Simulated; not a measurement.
A bare Ag wire along [110], 7 atoms a period, relaxed period 2.819 Å, atoms relaxed at each strain.

```json
[
 {"strain": "-0.015", "energy (meV a period)": "+13.2", "axial force (nN)": "-1.05"},
 {"strain": "+0.015", "energy (meV a period)": "+9.8", "axial force (nN)": "+0.74"}
]
```

All values below come from PBE (plane waves to 420 eV, PAW). Mesh 1×1×22. No spin polarisation. Periodic along z alone, with about 11 Å of vacuum beside it. An idealised model, cut from the bulk lattice. Symmetry and one short period hold its shape; lower forms weren't sought. Values not marked SOC lack spin–orbit coupling. Buckling under compression is shut out by symmetry and the short period. Energies are free energies at a Fermi–Dirac width of 0.05 eV, from the unstrained cell.

Largest distance between nuclei across the axis 5.8 Å.

Task: Work out the axial stiffness dF/dε in two ways, and what it means for a modulus.

Result: From the forces: (+0.74 − (-1.05))/0.030 = 59.7 nN. From the energies: (E₊ + E₋)/(ε² c) = 0.0230 eV/(0.015² × 2.819 Å) = 36.26 eV/Å = 58.1 nN. The two agree to within 3 %. A modulus needs an area, which is a convention at this size: a disc as wide as the nuclei (5.8 Å) gives 226 GPa, one 2.5 Å wider 110 GPa.
